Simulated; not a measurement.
The slab is Si(100) 2x1 dimer surface, one row of 4 dimers, 5 layers, bottom layer H-capped and fixed, every top atom capped by H; cell 7.7 x 15.3 Å; one H replaced by OH; 24 atoms held; the lower dihydride is canted and the layers over it are shifted sideways by a few tenths of an Å, alike in all states. Method: PBE-D3(BJ) (plane waves to 420 eV, PAW). k mesh 2 x 1 x 1. The slab states were run without spin polarisation. Slab thickness, cell and mesh are as stated and are not converged limits. No zero-point or entropy terms are included. Relaxed states are local minima reached from one prepared geometry each.

End state of this step: HF replaces a surface OH group, which leaves as water. Atoms near the product:

```csv
atom,x (Å),y (Å),z (Å)
Si(32),9.322,8.306,7.580
Si(33),9.340,12.149,7.615
Si(34),4.052,8.306,7.545
Si(35),4.071,12.155,7.624
Si(36),8.714,10.238,6.394
Si(38),4.704,10.247,6.401
H(60),8.849,8.271,9.011
H(61),8.808,12.144,9.017
H(62),4.598,12.165,9.025
O(63),6.680,10.262,9.186
H(64),7.528,9.841,9.402
F(a0),4.606,8.269,9.103
H(a1),6.017,9.580,9.401
```

**Question.** What energy does it take to move H2O into the gas, one a cell, with the surface relaxed behind it, and what are its closest contacts before it leaves?

**Answer.** 0.31 eV. Hydrogen-bond contacts: H(a1)...F(a0) 1.95 Å.
